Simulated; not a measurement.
Consider a 16-atom cell of (Zn,Cd)GeAs2 started in the chalcopyrite structure, site fractions Zn 0.500, Cd 0.500, short-range order 0.00 among the nearest mixed sites of the first mixed sublattice (0 is random, a negative value favours unlike neighbours), space group P222_1 at the end, an ordered arrangement that its symmetry holds. Its start:

```yaml
crystal:
  lattice:
    - [5.91573, 0.00000, 0.00000]
    - [0.00000, 5.92689, 0.00000]
    - [0.00000, 0.00000, 11.46873]
  atoms:
    - { symbol: Zn, position: [0.00000, 0.00000, 0.00657] }
    - { symbol: Cd, position: [0.50000, 0.50000, 0.49534] }
    - { symbol: Zn, position: [0.00000, 0.50000, 0.24343] }
    - { symbol: Cd, position: [0.50000, 0.00000, 0.75466] }
    - { symbol: Ge, position: [0.00000, 0.00000, 0.49209] }
    - { symbol: Ge, position: [0.50000, 0.50000, 0.00458] }
    - { symbol: Ge, position: [0.50000, 0.00000, 0.24542] }
    - { symbol: Ge, position: [0.00000, 0.50000, 0.75791] }
    - { symbol: As, position: [0.22123, 0.25000, 0.62500] }
    - { symbol: As, position: [0.74771, 0.75000, 0.12500] }
    - { symbol: As, position: [0.75972, 0.26073, 0.88824] }
    - { symbol: As, position: [0.24028, 0.76073, 0.36176] }
    - { symbol: As, position: [0.25229, 0.25000, 0.12500] }
    - { symbol: As, position: [0.77877, 0.75000, 0.62500] }
    - { symbol: As, position: [0.75972, 0.23927, 0.36176] }
    - { symbol: As, position: [0.24028, 0.73927, 0.88824] }
```

The numbers are results of PBE (plane waves to 420 eV, PAW), not measurements. Scalar-relativistic, without spin–orbit coupling; PBE gaps are too small against experiment. Its k-point mesh 4×4×2, Fermi–Dirac width 0.01 eV.

Predict the alloy's volume, bond lengths and gap.

The volume per atom is 24.90 Å³ and the As–Ge bonds (within 1.22 times the sum of covalent radii) is 2.485 Å on average, from 2.480 to 2.490 (16). The As–Zn bonds (within 1.22 times the sum of covalent radii) is 2.519 Å on average, from 2.518 to 2.520 (8). The As–Cd bonds (within 1.22 times the sum of covalent radii) comes out as 2.635 Å on average, from 2.633 to 2.636 (8) and the PBE gap over the mesh and listed points off it is 0.09 eV, at Γ. It isn't an ordinary band gap: PBE puts the s-like state that should form the conduction band edge below the top of the As-rich valence states, so the 0.09 eV is a splitting among those states, and the bands may come closer or touch between the sampled points.
